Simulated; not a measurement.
A (0001) superlattice of 6 layers of CdS and 6 of CdSe (both in the wurtzite type), in-plane lattice that of CdS strained by -1 %; the cell holds Cd12S6Se6. The layers are 20.7 Å (CdS) and 22.4 Å (CdSe) thick, and the averaged potential energy of an electron has a slope of +1.3 MV/cm × e in CdS.

Method: PBE (plane waves to 420 eV, PAW). No spin–orbit coupling. Its k-point mesh 9×9×1, Fermi–Dirac width 0.01 eV.

What slope does periodicity ask of CdSe, and what drop builds up across CdS?

The potential must return over a period, so the slope in CdSe is −(+1.3) × 20.7 / 22.4 = -1.2 MV/cm × e if the steps at the two interfaces cancel; the supercell shows -1.2. The drop across CdS is 0.27 eV.
